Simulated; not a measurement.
Consider a 16-atom cell of (Ga,In)N started in the wurtzite structure, site fractions Ga 0.625, In 0.375, short-range order -0.24 in the first shell of the mixed sites (0 is random, a negative value favours unlike neighbours), space group P1 at the end. Its start:

```yaml
crystal:
  lattice:
    - [6.69951, -0.00277, -0.00049]
    - [-0.00240, 5.79339, -0.00127]
    - [-0.00040, -0.00119, 5.42239]
  atoms:
    - { symbol: Ga, position: [0.99961, 0.32774, 0.00004] }
    - { symbol: Ga, position: [0.50073, 0.33909, 0.99768] }
    - { symbol: In, position: [0.25516, 0.84087, 0.00016] }
    - { symbol: Ga, position: [0.74396, 0.82495, 0.00039] }
    - { symbol: Ga, position: [0.25690, 0.17788, 0.49907] }
    - { symbol: In, position: [0.74339, 0.16366, 0.49955] }
    - { symbol: Ga, position: [0.49921, 0.66331, 0.49942] }
    - { symbol: In, position: [0.00102, 0.66368, 0.50043] }
    - { symbol: N, position: [0.01553, 0.31560, 0.36063] }
    - { symbol: N, position: [0.48552, 0.34930, 0.36209] }
    - { symbol: N, position: [0.26837, 0.85108, 0.40003] }
    - { symbol: N, position: [0.73195, 0.81711, 0.36011] }
    - { symbol: N, position: [0.25230, 0.19393, 0.86457] }
    - { symbol: N, position: [0.74686, 0.16072, 0.90225] }
    - { symbol: N, position: [0.51409, 0.65590, 0.86248] }
    - { symbol: N, position: [0.98540, 0.65520, 0.89910] }
```

The mixing enthalpy is taken against the end members in the wurtzite type, relaxed in the same cell and mesh.

Methods: PBE (plane waves to 420 eV, PAW); HSE06 (plane waves to 420 eV, PAW). Geometries and values that name no level are of the first. No spin–orbit coupling; PBE gaps are too small against experiment. Its k-point mesh 3×4×4, Fermi–Dirac width 0.01 eV. HSE06 ran on meshes of its own (2×3×3); its edges and gaps are taken over the mesh and over extra points off it, mostly where PBE has its edges.

| end member | weight | volume per atom (Å³) | PBE gap (eV) |
|---|---|---|---|
| GaN | 0.625 | 11.76 | 1.71 |
| InN | 0.375 | 16.07 | 0.00 |

Predict the alloy's volume, bond lengths, mixing enthalpy and gap.


- volume per atom: 13.22 Å³
- Ga–N bonds: 1.982 Å on average, from 1.946 to 2.027 (20)
- In–N bonds: 2.170 Å on average, from 2.148 to 2.198 (12)
- mixing enthalpy per site of the mixed sublattice: 49 meV
- departure of the mean lattice parameter from Vegard's line: under 0.15 %, inside the noise of the relaxations
- PBE gap over the mesh and listed points off it: 0.74 eV
- HSE06 gap (2×3×3 mesh): 1.83 eV
- gap bowing from this cell (HSE06): 0.9 eV
